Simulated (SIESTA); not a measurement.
Troubleshooting SIESTA: a failed run on Bi₂Te₃ (P1, 5 atoms in the cell). The aim is a self-consistent single point with DFT, GGA PBEsol, numerical atomic orbitals DZP, PseudoDojo PBEsol standard norm-conserving potentials (rewritten from UPF to PSML).

Cell that was meant: a = 11.0509 Å, b = 11.0509 Å, c = 11.0509 Å, α = 23.06°, β = 23.06°, γ = 23.06°.

Part of the input:

```
OccupationFunction           MP
OccupationMPOrder            0
ElectronicTemperature        116.05 K
Spin                         spin-orbit
%block DM.InitSpin
  1 0.00 0.00 0.00
  2 0.00 0.00 0.00
  3 0.00 0.00 0.00
  4 0.00 0.00 0.00
  5 0.00 0.00 0.00
%endblock DM.InitSpin

MaxSCFIterations             150
SCF.Mixer.Method             Pulay
```

Output, abridged:

```
reinit: Reading from file input.fdf

reinit: System Name: Bi2Te3
reinit: System Label: siesta

NOTE on units for spin output:
{S} is the spin magnetic moment, in units of the Bohr magneton,
assuming a g-factor for the electron spin of exactly 2.
The spin magnetic moment is then numerically equal to the charge inbalance,
in units of electrons, between the spin-up and -down channels.

Reading KB projs from Bi psml data
The PSML file does not contain lj projs

Stopping Program from Node:    0
Stopping Program from Node:    0
```

### Question
Read the log: what does the program object to, and what is the fix?

### Answer
The fault is spin-orbit coupling with scalar-relativistic potentials; here the program stops on it instead of giving results. To fix it, use fully relativistic potentials, or drop the coupling. The program stopped before any SCF iteration.

An input that runs soundly differs in these lines (not the only fix; some lines may just follow from the change or write a value another way):
```diff
-Spin                         spin-orbit
-%block DM.InitSpin
-  1 0.00 0.00 0.00
-  2 0.00 0.00 0.00
-  3 0.00 0.00 0.00
-  4 0.00 0.00 0.00
-  5 0.00 0.00 0.00
-%endblock DM.InitSpin
```

With that input, the run converged in 13 iterations: free energy E − TS -12980.2599 eV; top of the valence band (on the code's own zero) -4.00 eV; gap on the k-point mesh 0.62 eV; pressure -0.61 GPa; largest force (vector length) 1.008 eV/Å (DFT, GGA PBEsol, numerical atomic orbitals DZP, PseudoDojo PBEsol standard norm-conserving potentials (rewritten from UPF to PSML)).

On the sound input: the starting cell comes from a database of computed structures (which also holds hypothetical and non-ambient phases and stackings), without a prior relaxation at this level. Its atoms were displaced at random from the sites of space group no. 166. Spin-orbit coupling is off, though it strongly changes the bands and gap of Bi₂Te₃; for these, use fully relativistic potentials and keep the coupling. Values carry the incompleteness of an atom-centred basis. Forces in this geometry exceed 1 eV/Å.
